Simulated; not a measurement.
Take CdSe in the zinc blende structure (space group F-43m, No. 216) as the base.

Method: r2SCAN (PAW, no spin-orbit coupling).

Measured: band gap 1.77 eV (0 K or low temperature; as listed in arXiv:1206.3780); lattice parameter a 6.077 Å (room temperature; as listed in arXiv:1206.3780).

Question: Knowing the measured values, estimate what each level computes.

Answer: 
```tsv
level	band gap	lattice parameter a
r2SCAN	1.04 eV	6.133 Å
```

Computed minus measured — band gap: r2SCAN -0.73 eV; lattice parameter a: r2SCAN +0.9 %. Measured values not marked as corrected hold thermal and zero-point effects that the static-lattice runs lack. A measured gap can be an optical one, lowered by exciton binding. Levels without spin-orbit coupling miss its lowering of the gap, often about a third of the valence-band splitting.

Stability against distortions was not tested.
